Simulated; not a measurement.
**A computed series for ZnS: carrier doping**

The reference is ZnS in the wurtzite structure (space group P6_3mc, No. 186; a = 3.806 Å, c = 6.245 Å).

Carriers are added at fixed cell with a uniform background; the Fermi–Dirac width is that of 300 K.

Level of theory: r2SCAN/PAW, no SOC.

Notes on the quantities. Fermi level from band edge: Fermi level relative to the doped band's edge (positive inside the band; to 0.05 eV).

```tsv
electron density (10^21 cm⁻³)	Fermi level from band edge (eV)
1	1.00
1.5	1.05
2	?
7	1.40
```

Fit E_F = C n^s, fitted as a line in log–log form (a parabolic band gives s = 2/3) to the rows shown and predict the withheld row.

Least squares on the printed values gives C = 0.99 eV, s = 0.18 (largest residual 0.01 eV); this predicts 1.12 eV, and the run gives 1.10 eV, in agreement.

Carriers are added with a uniform compensating background; total energy and stress of such cells depend on the potential's zero and are not compared; many-body gap narrowing is missing at this level. Whether these cells are dynamically stable was not tested.
